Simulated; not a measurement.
**A computed series for PbTiO3: response to strain**

The parent structure is PbTiO3 in the cubic perovskite structure (space group Pm-3m, No. 221; a = 3.967 Å).

Strains are applied to the cell and any free atomic positions relax.

Computed with PBE (plane waves to 420 eV, PAW, scalar-relativistic without spin-orbit coupling), earlier PAW set.

```tsv
isotropic strain (%)	pressure (GPa)
-1.05	5.9
-0.68	3.7
0	0.0
0.43	?
1.2	-5.7
```

Task: Fit P = P₀ − Bδ + Cδ² with δ = (1 + ε)³ − 1 to the rows shown and predict the withheld row.

Result: Least squares on the printed values gives P₀ = 0.0 GPa, B = 174 GPa, C = 490 GPa (largest residual 0.0 GPa); this predicts -2.2 GPa, and the run gives -2.2 GPa, in agreement.

Whether these cells are dynamically stable was not tested. All final runs are without spin polarisation. Many cubic perovskites are stable only at high temperature; tilts and polar distortions were not tested. This is not the structure that PbTiO3 has at room temperature and ambient pressure.

The program is a code for electronic structure.
